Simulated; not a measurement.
Co on the 1x1 (111) surface of fcc Ni, ferromagnetic, one in a 2x2 cell, energies for each (21.5 Å²). Energies are against an atom of hcp Co, ferromagnetic, without zero-point or thermal terms; each row is named by its start. No converged result for: 5 more starts.

These are PBE (plane waves to 420 eV, PAW) values and carry that method's errors.

Model: 17-atom slab, 6.0 Å thick at the start under the adsorbate (thin: gaps and levels are the slab's own), 7x7x1 mesh, Fermi-Dirac 0.1 eV, dipole correction, 8 atoms held, the rest relaxed; each run with such symmetry as its start has; spin-polarised, no spin-orbit, no U, no dispersion correction.

A negative adsorption energy means that the adsorbate is more stable on the surface than in its reference. Heights count from the host atoms within 0.3 Å of the top one.

| starting site | E_ads (eV) | height (Å) | nearest host atom (Å) | bonded to | Δ work function (eV) | lateral drift (Å) | moment (μB) |
|---|---|---|---|---|---|---|---|
| top Ni | (withheld) | 1.71 | Ni 2.10 | Ni | (withheld) | 0.0 | 12.7 |
| hollow Ni-Ni-Ni over Ni at depth 2.0 Å | 1.50 | (withheld) | Ni 2.26 | 3 Ni | -1.53 | 0.0 | 12.7 |

Task: Fill in the missing entries.

Result: 
- top Ni, E_ads (eV): 2.17
- top Ni, Δ work function (eV): -1.54
- hollow Ni-Ni-Ni over Ni at depth 2.0 Å, height (Å): 1.69
